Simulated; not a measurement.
Starting structure for a constructed model of the (100) surface of alpha tin, top plane replaced by Sb dimers, 2x1 (bottom of the slab: dihydride, held).

```
CELL_PARAMETERS angstrom
      9.41436     0.00000     0.00000
      0.00000     4.70718     0.00000
      0.00000     0.00000    29.00000
ATOMIC_POSITIONS crystal
  Sn 0.25000 0.00000 0.31822
  Sn 0.75000 0.00000 0.31822
  Sn 0.25000 0.50000 0.37561
  Sn 0.75000 0.50000 0.37561
  Sn 0.00000 0.50000 0.43300
  Sn 0.50000 0.50000 0.43300
  Sn 0.00000 0.00000 0.49039
  Sn 0.50000 0.00000 0.49039
  Sn 0.25000 0.00000 0.54777
  Sn 0.75000 0.00000 0.54777
  Sn 0.25000 0.50000 0.60516
  Sn 0.75000 0.50000 0.60516
  Sn 0.00000 0.50000 0.66255
  Sn 0.50000 0.50000 0.66255
  Sb 0.09645 0.00000 0.72063
  Sb 0.40355 0.00000 0.69293
  H  0.39362 0.00000 0.27937
  H  0.10638 0.00000 0.27937
  H  0.89362 0.00000 0.27937
  H  0.60638 0.00000 0.27937
```

Calculation: PBE (plane waves to 420 eV, PAW).

Set-up: 20 atoms, 12.8 Å thick at the start with caps and adatoms (thin: gaps and levels are the slab's own); mesh 3x6x1; 0.025 eV smearing; dipole correction on; 8 atoms held, the rest relaxed; symmetry of the start imposed; no spin (no spin-polarised run to compare, though such a face may carry moments), no spin-orbit, no U. Held atoms (counted from 1): 1, 2, 3, 4, 17, 18, 19, 20.

### Question
Which atoms move most when this structure relaxes, how far, and what energy is gained?

### Answer
the energy falls by 1.07 eV. It is one candidate, not shown to be the stable structure of the face. Moves over a fifth of the largest (Å, atoms counted from 1):

```tsv
atom	Δx	Δy	Δz
Sb16	0.02	0.00	0.72
Sn11	0.00	0.00	-0.29
Sn13	0.23	0.00	-0.06
Sn14	-0.23	0.00	-0.06
Sn9	0.00	0.00	-0.20
Sn12	0.00	0.00	0.19
```

Path of the relaxation:

```json
[
 {"step": "1", "E − E_final (eV)": "1.073", "largest force component (eV/Å)": "1.924"},
 {"step": "2", "E − E_final (eV)": "0.566", "largest force component (eV/Å)": "1.284"},
 {"step": "3", "E − E_final (eV)": "0.250", "largest force component (eV/Å)": "0.752"},
 {"step": "4", "E − E_final (eV)": "0.054", "largest force component (eV/Å)": "0.337"},
 {"step": "5", "E − E_final (eV)": "0.003", "largest force component (eV/Å)": "0.141"},
 {"step": "6", "E − E_final (eV)": "0.001", "largest force component (eV/Å)": "0.094"},
 {"step": "7", "E − E_final (eV)": "0.000", "largest force component (eV/Å)": "0.005"},
 {"step": "8", "E − E_final (eV)": "0.000", "largest force component (eV/Å)": "0.005"}
]
```
